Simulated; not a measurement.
Take CaF$_{2}$ in the fluorite structure (space group Fm-3m, No. 225; a = 5.511 Å) as the base. Axes: x, y, z lie along the cube axes.

(Cell as relaxed with PBE.)

Levels (PAW): PBE (420 eV, no SOC); r2SCAN (500 eV, no spin-orbit coupling).

Each level relaxes its own structure.

```csv
base,PBE,r2SCAN
volume per atom,13.95 Å³,13.41 Å³
lattice parameter a,10.414 bohr,10.278 bohr
band gap,7.14 eV,8.03 eV
```

It is then changed as follows: a free-standing slab of 6 layers (18 atoms, 3 a layer) is cut normal to [111], with 15 Å of vacuum and the in-plane cell held at bulk.

```json
[
 {"quantity": "band gap", "PBE": "6.69 eV", "r2SCAN": "[?]"},
 {"quantity": "smallest direct gap", "PBE": "6.91 eV", "r2SCAN": "[?]"},
 {"quantity": "shift of the gap caused by the change", "PBE": "-0.45 eV", "r2SCAN": "[?]"},
 {"quantity": "excess energy per area of both faces (slab less bulk energy over the cell's area: twice a surface energy)", "PBE": "0.74 J/m²", "r2SCAN": "[?]"},
 {"quantity": "shortest interatomic distance", "PBE": "4.479 bohr", "r2SCAN": "[?]"}
]
```

**Question.** Given the PBE results, estimate those of r2SCAN.

**Answer.** 
- band gap, r2SCAN: 7.65 eV
- smallest direct gap, r2SCAN: 7.86 eV
- shift of the gap caused by the change, r2SCAN: -0.38 eV
- excess energy per area of both faces (slab less bulk energy over the cell's area: twice a surface energy), r2SCAN: 0.99 J/m²
- shortest interatomic distance, r2SCAN: 4.422 bohr

PBE's band gap lies 0.96 eV below r2SCAN's; PBE's smallest direct gap lies 0.95 eV below r2SCAN's; PBE's shift of the gap caused by the change lies 0.07 eV below r2SCAN's; PBE's excess energy per area of both faces lies 0.25 J/m² below r2SCAN's; PBE's shortest interatomic distance lies 0.057 bohr above r2SCAN's (1.3 %). Neither level is exact; r2SCAN is the comparison here, not a measurement.

The excess energy carries the mismatch between the slab's and the bulk's meshes. Whether these cells are dynamically stable was not tested.
